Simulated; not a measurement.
**WC, response to strain**

Consider WC (space group P-6m2, No. 187; a = 2.923 Å, c = 2.846 Å; relaxed with 0.1 eV smearing). Axes: x lies along a and z along c of the hexagonal cell.

Strains are applied to the cell and any free atomic positions relax; under biaxial strain the out-of-plane vector relaxes too; under stress the whole cell relaxes.

The values are results of PBE, PAW, 420 eV (no spin-orbit coupling), earlier PAW set, not measurements.

Notes on the quantities. energy relative to the base: free energy F; pressure: mean of the normal stresses, compression positive.

| change | energy relative to the base | pressure | volume per atom |
|---|---|---|---|
| base | 0 meV/atom | 0.0 GPa | 10.53 Å³ |
| biaxial strain +2.15 %, plane normal [001], relaxed out of plane | – | -11.3 GPa | 10.90 Å³ |
| biaxial strain +4.29 %, plane normal [001], relaxed out of plane | – | -20.4 GPa | 11.29 Å³ |
| isotropic strain −0.59 % | (withheld) | (withheld) | 10.34 Å³ |
| isotropic strain −0.52 % | +3.1 meV/atom | 6.3 GPa | 10.36 Å³ |
| isotropic strain +2.58 % | +70 meV/atom | -25.1 GPa | 11.36 Å³ |
| isotropic strain +5.47 % | +0.287 eV/atom | -43.7 GPa | 12.35 Å³ |
| uniaxial strain ε_xx = +2.72 % | +16 meV/atom | -9.1 GPa | 10.81 Å³ |
| uniaxial stress, 2 GPa tension along x | +0.2 meV/atom | – | 10.55 Å³ |
| uniaxial stress, 0.5 GPa compression along z | 0.0 meV/atom | – | 10.52 Å³ |

### Question
Complete the table.

### Answer

- isotropic strain −0.59 %, energy relative to the base: +4.1 meV/atom
- isotropic strain −0.59 %, pressure: 7.1 GPa

Stability under load was not tested beyond the relaxation. The final runs are not spin-polarised.
